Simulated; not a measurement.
**A computed series for VN: pressure series**

Take VN in the rock salt structure (space group Fm-3m, No. 225; a = 4.103 Å; weakly magnetic (sensitive to the mesh)) as the base.

Cell and atoms are relaxed at each pressure.

Calculations: plane-wave PAW DFT at the r2SCAN level (unnamed code 500 eV), no spin-orbit coupling.

Notes on the quantities. enthalpy: H = E + PV relative to the base's energy.

```
case                   enthalpy  largest site moment  volume per atom
----------------  -------------  -------------------  ---------------
base                          –              0.30 μB          8.63 Å³
pressure −2 GPa   -0.11 eV/atom              0.36 μB                …
pressure −1 GPa   -0.05 eV/atom              0.32 μB                …
pressure 1.8 GPa  +0.10 eV/atom              0.27 μB          8.58 Å³
pressure 4.2 GPa  +0.22 eV/atom              0.24 μB          8.52 Å³
pressure 9 GPa    +0.48 eV/atom              0.18 μB          8.41 Å³
pressure 18 GPa   +0.94 eV/atom              0.00 μB          8.21 Å³
pressure 30 GPa   +1.55 eV/atom              0.00 μB          7.98 Å³
pressure 45 GPa   +2.29 eV/atom              0.00 μB          7.74 Å³
pressure 60 GPa   +3.00 eV/atom              0.00 μB                …
```

Question: What belongs in the blanks?

Answer: 
- pressure −2 GPa, volume per atom: 8.69 Å³
- pressure −1 GPa, volume per atom: 8.66 Å³
- pressure 60 GPa, volume per atom: 7.53 Å³

The magnetic state is the one reached from the starting moments; the real material's order can differ, and small cells can't hold many antiferromagnetic ones. Load acts through the strain it causes; cell and atoms are relaxed under it. No phonon test of stability was made. Competing high-pressure phases were not computed. Starting moments died away, wholly or in part, for the base, pressure 18 GPa, pressure 30 GPa and pressure 45 GPa and more; another magnetic solution may exist.
